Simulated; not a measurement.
**Step by step: formation energy of Mg2Si (Fm-3m) from the elements**

We look at the formation energy of Mg2Si (Fm-3m) from the elements. Reaction: Si (diamond) + 2 Mg (hcp) → Mg2Si (Fm-3m). A negative value means that the right-hand side lies lower. The value is per atom of the solid.

Mg2Si (Fm-3m), 3 atoms in the cell. Conventional cell: a = 6.3643 Å, b = 6.3643 Å, c = 6.3643 Å, α = 90.00°, β = 90.00°, γ = 90.00°.

Setting: static, neutral cells (PAW) whose structures rest at the PBE level. The program runs with its PAW set soft_1. Other levels take these structures. The lattices are those relaxed with PBE, so at other levels the solids can be strained, which adds to the spread. A dispersion term (D3(BJ), or D4 for r2SCAN) was computed beside these levels and is taken off wherever the name lacks it. Space groups of crystals are read within 0.01 Å.

Total energies of the cells in eV, at zero smearing width. They compare only within one column; the weights balance every element.

```
cell           atoms  weight          PBE          LDA
-------------  -----  ------  -----------  -----------
Mg2Si (Fm-3m)      3      +2  -4483.89353  -4412.34831
Si (diamond)       2      −1  -1271.62301  -1217.28378
Mg (hcp)           2      −2  -3847.60560  -3803.18999
```

PBE: 2 × (-4483.89353) − (-1271.62301) − 2 × (-3847.60560) = -0.953 eV; dividing by 6 atoms gives -0.16 eV/atom.

LDA: 2 × (-4412.34831) − (-1217.28378) − 2 × (-3803.18999) = -1.033 eV; dividing by 6 atoms gives -0.17 eV/atom.

What follows from the PBE value: A formula unit of Mg2Si has 3 atoms, so it forms with -0.1588 × 3 = -0.476 eV, or -45.9 kJ/mol at 96.485 kJ/mol per eV.
